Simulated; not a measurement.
Starting structure for a constructed model of the (111)A surface of zinc-blende InP, In-terminated, 2x2 O adatom at H3 (bottom of the slab: 3 H on 4 bottom sites).

```
CELL_PARAMETERS angstrom
      8.42871     0.00000     0.00000
     -4.21436     7.29948     0.00000
      0.00000     0.00000    30.00000
ATOMIC_POSITIONS crystal
  P  0.00000 0.00000 0.32270
  P  0.50000 0.00000 0.32270
  P  0.00000 0.50000 0.32270
  P  0.50000 0.50000 0.32270
  In 0.33333 0.16667 0.35138
  In 0.83333 0.16667 0.35138
  In 0.33333 0.66667 0.35138
  In 0.83333 0.66667 0.35138
  P  0.33333 0.16667 0.43741
  P  0.83333 0.16667 0.43741
  P  0.33333 0.66667 0.43741
  P  0.83333 0.66667 0.43741
  In 0.16667 0.33333 0.46608
  In 0.66667 0.33333 0.46608
  In 0.16667 0.83333 0.46608
  In 0.66667 0.83333 0.46608
  P  0.16667 0.33333 0.55211
  P  0.66667 0.33333 0.55211
  P  0.16667 0.83333 0.55211
  P  0.66667 0.83333 0.55211
  In 0.00000 0.00000 0.58078
  In 0.50000 0.00000 0.58078
  In 0.00000 0.50000 0.58078
  In 0.50000 0.50000 0.58078
  P  0.00000 0.00000 0.66681
  P  0.50000 0.00000 0.66681
  P  0.00000 0.50000 0.66681
  P  0.50000 0.50000 0.66681
  In 0.33333 0.16667 0.69548
  In 0.83333 0.16667 0.69548
  In 0.33333 0.66667 0.69548
  In 0.83333 0.66667 0.69548
  H  0.00000 0.00000 0.27470
  H  0.50000 0.00000 0.27470
  H  0.00000 0.50000 0.27470
  O  0.16667 0.33333 0.72530
```

Method: PBE (plane waves to 420 eV, PAW).

Set-up: 36 atoms, 13.5 Å thick at the start with caps and adatoms (thin: gaps and levels are the slab's own); mesh 3x3x1; 0.025 eV smearing; dipole correction on; 8 atoms held, the rest relaxed; symmetry of the start imposed; spin-polarised, no spin-orbit, no U. Held atoms (counted from 1): 9, 10, 11, 12, 13, 14, 15, 16.

Q: Which atoms move most when this structure relaxes, how far, and what energy is gained?

A: the energy falls by 2.21 eV. In PBE it lies 0.05 eV a 1x1 cell over the lowest computed structure of the same composition (2x2 O adatom at T4). Moves over a fifth of the largest (Å, atoms counted from 1):

| atom | Δx | Δy | Δz |
|---|---|---|---|
| P26 | 0.00 | 0.00 | 0.52 |
| In30 | 0.34 | 0.20 | -0.10 |
| In29 | -0.34 | 0.20 | -0.10 |
| In31 | 0.00 | -0.39 | -0.10 |
| In22 | 0.00 | 0.00 | 0.37 |
| P4 | 0.00 | 0.00 | -0.34 |
| P28 | 0.14 | 0.08 | -0.15 |
| P25 | 0.00 | -0.15 | -0.15 |
| P27 | -0.13 | 0.08 | -0.15 |
| In5 | 0.00 | 0.19 | 0.00 |
| In7 | 0.16 | -0.09 | 0.00 |
| In8 | -0.16 | -0.09 | -0.02 |
| H33 | -0.03 | 0.01 | 0.19 |
| H34 | 0.02 | 0.01 | 0.19 |
| H35 | -0.01 | -0.03 | 0.19 |
| P1 | 0.03 | -0.02 | 0.18 |
| P3 | 0.00 | 0.03 | 0.18 |
| P2 | -0.03 | -0.02 | 0.17 |
| In32 | 0.00 | 0.00 | 0.16 |
| In24 | 0.04 | 0.02 | -0.13 |
| In21 | 0.00 | -0.04 | -0.13 |
| In23 | -0.04 | 0.02 | -0.13 |

Path of the relaxation:

| step | E − E_final (eV) |
|---|---|
| 1 | 2.212 |
| 2 | 0.830 |
| 4 | 0.029 |
| 5 | 0.012 |
| 7 | 0.005 |
| 9 | 0.001 |
| 12 | 0.000 |
| 13 | 0.000 |
